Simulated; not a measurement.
Starting geometry of a relaxation of a model of amorphous Zr20O43La2, as a machine-learned potential (CHGNet) left it. It is a model cell: composition and starting density were chosen by hand, and all elements were melted together.

```
La2Zr20O43
1.0
    9.48660     0.00000     0.00000
    0.00000     9.48660     0.00000
    0.00000     0.00000     9.48660
Zr O La
20 43 2
Direct
  0.54622   0.35738   0.37878
  0.97333   0.70378   0.87260
  0.71930   0.44351   0.74868
  0.45148   0.02099   0.17472
  0.63160   0.81326   0.92918
  0.37383   0.74316   0.40392
  0.31602   0.47855   0.62988
  0.29915   0.73468   0.03377
  0.16384   0.86337   0.63722
  0.08055   0.36438   0.85942
  0.23155   0.15452   0.47226
  0.78307   0.98727   0.29654
  0.02424   0.72067   0.27615
  0.83246   0.36055   0.10041
  0.19815   0.41853   0.22088
  0.54976   0.05292   0.54735
  0.44408   0.40351   0.96175
  0.30536   0.07139   0.87467
  0.04727   0.10065   0.11036
  0.74982   0.76395   0.57774
  0.31026   0.69873   0.61427
  0.29037   0.30469   0.80512
  0.73128   0.66371   0.79060
  0.84921   0.86513   0.93329
  0.36977   0.99971   0.39327
  0.90820   0.50130   0.93416
  0.07300   0.06937   0.58429
  0.89044   0.18161   0.27075
  0.64231   0.93390   0.73898
  0.98826   0.50130   0.27039
  0.97218   0.92780   0.21002
  0.56074   0.82909   0.48605
  0.43659   0.90486   0.94169
  0.12515   0.53750   0.74068
  0.91308   0.31493   0.72531
  0.67904   0.27392   0.57672
  0.59101   0.12815   0.32652
  0.49217   0.63817   0.98018
  0.24349   0.62759   0.25868
  0.18265   0.19306   0.26836
  0.23884   0.98652   0.08396
  0.09497   0.12338   0.88472
  0.06051   0.32519   0.07526
  0.41566   0.24961   0.53122
  0.72149   0.41093   0.27985
  0.77939   0.54693   0.56029
  0.50077   0.46150   0.74864
  0.66207   0.38631   0.96436
  0.65055   0.93676   0.12703
  0.07119   0.71056   0.06566
  0.44016   0.17826   0.00709
  0.76914   0.00331   0.51401
  0.34058   0.01233   0.66473
  0.17754   0.82284   0.84989
  0.83061   0.76986   0.37149
  0.41793   0.37635   0.20433
  0.15363   0.81295   0.42509
  0.85251   0.16914   0.00105
  0.45066   0.53643   0.45389
  0.42064   0.80915   0.20160
  0.17712   0.37870   0.47538
  0.25192   0.50136   0.00988
  0.95224   0.81197   0.67082
  0.86542   0.06573   0.76351
  0.90534   0.35311   0.46344
```

Computed with PBE, scalar-relativistic without spin-orbit coupling (plane waves to 420 eV, PAW). Sampling: the zone centre alone; Fermi-Dirac width 0.02 eV; no spin polarisation. The cell may change its volume and shape.

Neighbours within Zr-Zr 3.41 Å, Zr-O 2.76 Å, Zr-La 3.69 Å, O-O 1.58 Å, O-La 3.00 Å, La-La 3.96 Å count as bonded. Two cations that share two anions don't count as bonded, nor two that share one unless they lie closer than Zr-Zr 3.32 Å, Zr-La 3.58 Å, La-La 3.85 Å.

Problem. What does the relaxation do?

Solution. The energy falls by 20 meV/atom in 28 steps, and the largest force component goes from 0.61 to 0.013 eV/Å. The run converged. The volume changes by +0.1 %, to 854.7 Å³ (the energy change holds a step of up to some meV/atom where a fresh plane-wave basis is taken at the new cell). Stress components of up to 0.0 GPa stay. Mean coordination at one set of cut-offs (metal atoms count anions alone where O, N, F or Cl are present): Zr 6.80 to 6.55, O 3.51 to 3.40, La 7.50 to 7.50.

Problem. Which 6 atoms move most, and how (Å, apart from the cell's own change and a common shift)?

Solution. 
```
atom     dx     dy     dz
----  -----  -----  -----
O22   -0.39  -0.22  -0.46
O23   -0.56   0.05  -0.28
O46    0.38   0.09   0.13
O36    0.03   0.40  -0.05
O29   -0.09   0.33   0.10
Zr17   0.21   0.11   0.26
```
